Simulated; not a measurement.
Base system: Sr in the fcc (Cu type) structure (space group Fm-3m, No. 225; a = 6.0289 Å). Axes: x, y, z lie along the cube axes.

Level of theory: Kohn–Sham DFT with the PBE functional, run with PAW and 420 eV plane waves, scalar-relativistic without spin-orbit coupling.

Base values:

The volume per atom comes out as 54.78 Å³ and the pressure is 0.0 GPa. The band gap comes out as zero.

Perturbation: compressive biaxial strain of 1.00 % in the plane normal to [001], as in epitaxy on a mismatched substrate; the out-of-plane cell vector and the atoms relax.

Question: What does the calculation give for the volume per atom after the change?

Answer: The volume per atom falls by 0.35 Å³, from 54.78 Å³ to 54.43 Å³.

Question: What happens to the energy relative to the base?

Answer: The energy grows by 0.4 meV/atom.

Question: Estimate the effect on the pressure.

Answer: The pressure (mean of the normal stresses, compression positive) stays essentially unchanged (0.0 GPa against 0.1 GPa).

Question: Estimate the effect on the band gap.

Answer: The band gap is still zero.

Stability against distortions was not tested.
